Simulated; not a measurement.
The starting structures come from a database of crystals and need not be the phases stable at ambient conditions.

 Where the default PAW files enter, the runs use the earlier of the program's two default sets.

By PBEsol, the system below comes out a metal.

# Open channels of GaNi (Pm-3m, CsCl type, not sure to be the ambient phase, 2 atoms a cell, 11.9 Å³ an atom) against energy

Level of theory: PBEsol (plane waves, PAW).

Direction: normal of (110); mesh across the current 32×24; rigid bands, no spin-orbit coupling.

```tsv
E − E_F (eV)	G/A, both spins (10¹⁵ S/m²)
-1.4	0.85
-1.2	0.65
-1.0	0.43
-0.8	0.40
-0.6	[?]
-0.4	1.1
-0.2	1.1
0.0	1.0
0.2	1.0
0.4	[?]
0.6	0.90
0.8	[?]
1.0	0.71
1.2	0.67
1.4	0.67
```

Problem. Fill in the missing entries.

Solution. 
- -0.6, G/A, both spins (10¹⁵ S/m²): 0.93
- 0.4, G/A, both spins (10¹⁵ S/m²): 0.94
- 0.8, G/A, both spins (10¹⁵ S/m²): 0.80
